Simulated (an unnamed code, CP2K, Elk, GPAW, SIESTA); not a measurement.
One structure in several programs: PdI₂ (Pnnm, 6 atoms in the cell)

Self-consistent single point.

```yaml
crystal:
  lattice:
    - [7.04285, 0.00000, 0.00000]
    - [0.00000, 8.03338, 0.00000]
    - [0.00000, 0.00000, 3.90736]
  atoms:
    - { symbol: Pd, position: [0.00000, 0.00000, 0.00000] }
    - { symbol: Pd, position: [0.50000, 0.50000, 0.50000] }
    - { symbol: I, position: [0.30319, 0.35933, 0.00000] }
    - { symbol: I, position: [0.69681, 0.64067, 0.00000] }
    - { symbol: I, position: [0.80319, 0.14067, 0.50000] }
    - { symbol: I, position: [0.19681, 0.85933, 0.50000] }
```

Shared settings, as the unnamed code writes them: kpoints.mp_grid.grid = 2 2 3; scf.occupations.method = fixed. Potentials and cutoffs stand in the table.

```json
[
 {"code": "unnamed code", "model": "LDA (PW92), PAW files made with PBE", "pressure (GPa)": "-3.94", "largest force (eV/Å)": "0.602", "gap on the mesh (eV)": "0.722", "cutoff": "default"},
 {"code": "GPAW", "model": "LDA (Perdew-Wang 92), GPAW PAW datasets LDA (gpaw-data 1.0.1)", "pressure (GPa)": "-3.51", "largest force (eV/Å)": "0.492", "gap on the mesh (eV)": "0.703", "cutoff": "600 eV"},
 {"code": "Elk", "model": "LDA (PW92), all-electron FP-LAPW, Elk's shipped species files, APW+lo basis with extra local orbitals", "pressure (GPa)": "–", "largest force (eV/Å)": "–", "gap on the mesh (eV)": "0.731", "cutoff": "rgkmax 7.5"},
 {"code": "SIESTA", "model": "LDA PW92, numerical atomic orbitals DZP, PseudoDojo LDA standard norm-conserving potentials (rewritten from UPF to PSML)", "pressure (GPa)": "-4.64", "largest force (eV/Å)": "0.332", "gap on the mesh (eV)": "0.599", "cutoff": "grid 400 Ry"},
 {"code": "CP2K", "model": "LDA (Pade form), GPW, DZVP-MOLOPT-SR-GTH basis, GTH-PADE potentials (GTH_POTENTIALS)", "pressure (GPa)": "-2.76", "largest force (eV/Å)": "0.213", "gap on the mesh (eV)": "0.651", "cutoff": "grid 500 Ry"}
]
```

A dash marks a value that a program does not give, or that is left out as unsure.

Gaps are read on the mesh.

On the unnamed code's run: spin-orbit coupling is off.

The spread over the programs that give each value: pressure within 1.88 GPa; largest force within 0.389 eV/Å; gap on the mesh within 0.132 eV.

SIESTA and CP2K use small atom-centred bases, whose incompleteness enters pressures, forces and empty levels differently from a plane-wave cutoff. Elk treats all electrons, but the usual bases taken here (sphere radii, linearisation, local orbitals, empty states) were not tested for convergence, so the values are no reference for the others. The unnamed code's pressure is given at a fixed set of plane waves, as the other plane-wave codes print theirs. In the force vectors, SIESTA (by 0.215) and CP2K (by 0.346) lie more than 0.08 eV/Å from the median of the plane-wave programs.

The shared mesh is coarse (it stands for a supercell whose shortest vector is 12 Å), so the values are not converged in it.

The starting cell comes from a database of computed structures (which also holds hypothetical and non-ambient phases and stackings), without a prior relaxation at this level. Its lattice was rescaled by a random factor within 2.5 % of one.

Left out of this page: ABINIT (with a known weakness of the program).

Keys are those of the unnamed code.
